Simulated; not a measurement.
Amorphous Ge₃₀S₃₀, 60 atoms at 3.43 g/cm³, one PBE-relaxed geometry, zone centre. Methods: PBE, scalar-relativistic without spin-orbit coupling; r2SCAN, scalar-relativistic without spin-orbit coupling. Plane waves to 420 eV (r2SCAN 500 eV). All rungs ran without spin polarisation.

A CHGNet melt-quench gave the starting glass, which DFT then relaxed. The hot cell started wider than the set density and was brought back towards it in steps. It is the lowest in DFT energy of 4 quenches. It is a model cell: composition and starting density were chosen by hand, and all elements were melted together. No dispersion term was used. Its density started from a set value of 3.43 and ended at 3.43 g/cm³. The simulated quench (nominally 43 K/ps over its main leg) is rapid and tends to freeze in more defects than a deposited or slowly cooled glass has. One small periodic cell is one sample of the glass; other quenches scatter about these values. The volume was held where the preparation left it and the shape relaxed, at a PBE pressure of 0.4 GPa.

The relaxation ran on one k-point at (1/4, 1/4, 1/4). At PBE the gap is 0.88 eV on a 2×2×2 Γ-centred mesh, and the spacing at the zone centre alone 1.01 eV.

**Question.** What zone-centre spacing does r2SCAN give, roughly?

**Answer.** 1.13 eV (+0.12 eV against PBE).

The highest filled and the lowest empty state spread over these numbers of atoms (participation numbers): PBE: 23.0 and 16.4; r2SCAN: 22.6 and 14.5.
